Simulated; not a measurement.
# PBE-D3(BJ) against PBEsol-D3(BJ): MoTe2, pressure 0.3 GPa

Consider MoTe2 in the 2H-MoS2 type structure (space group P6_3/mmc, No. 194; a = 3.4966 Å, c = 13.6958 Å; layered, stacked along the Cartesian z axis).

(Cell as relaxed with PBE-D3(BJ).)

Levels (PAW): PBE-D3(BJ) (420 eV, no SOC); PBEsol-D3(BJ) (420 eV, no spin-orbit coupling).

Each level relaxes its own structure.

```
base                 PBE-D3(BJ)  PBEsol-D3(BJ)
-------------------  ----------  -------------
volume per atom        24.17 Å³       22.69 Å³
lattice parameter a     3.497 Å        3.434 Å
band gap                0.60 eV        0.33 eV
```

One thing is altered: a hydrostatic pressure of 0.3 GPa.

```tsv
quantity	PBE-D3(BJ)	PBEsol-D3(BJ)
c/a ratio	3.909	3.878
shortest interatomic distance	2.714 Å	2.687 Å
```

PBE-D3(BJ)'s c/a ratio lies 0.031 above PBEsol-D3(BJ)'s; PBE-D3(BJ)'s shortest interatomic distance lies 0.0276 Å above PBEsol-D3(BJ)'s (1.0 %). Neither level is exact; PBEsol-D3(BJ) is the comparison here, not a measurement.

With Te present, leaving out spin-orbit coupling can change the band edges. Load acts through the strain it causes; cell and atoms are relaxed under it. No phonon test of stability was made. The program warned that a D3 coordination switch lies within reach, so dispersion energies are less smooth here.
